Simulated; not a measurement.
Start from Al2CdS4 (space group I-4, No. 82; a = 5.521 Å, c = 10.154 Å). Axes: x, y, z lie along a, b, c of the conventional cell.

The values are results of PBEsol, PAW, 420 eV (no SOC), not measurements.

One thing is altered: uniaxial strain ε_xx = −3.00 %, all other strain components held at zero, atoms relaxed at fixed cell.

**Question.** Predict the stress tensor and what it implies for the stiffness.

**Answer.** Stress of the strained cell less that of the base (GPa, compression positive):
```
   1.87    0.06    0.00
   0.06    0.89    0.00
   0.00    0.00    1.15
```

Then −Δσ_ii/ε with ε = -0.0300 gives secant stiffness values (nonlinear terms included at this strain): C11 ≈ 62 GPa, C12 ≈ 30 GPa and C13 ≈ 38 GPa.

Whether these cells are dynamically stable was not tested.
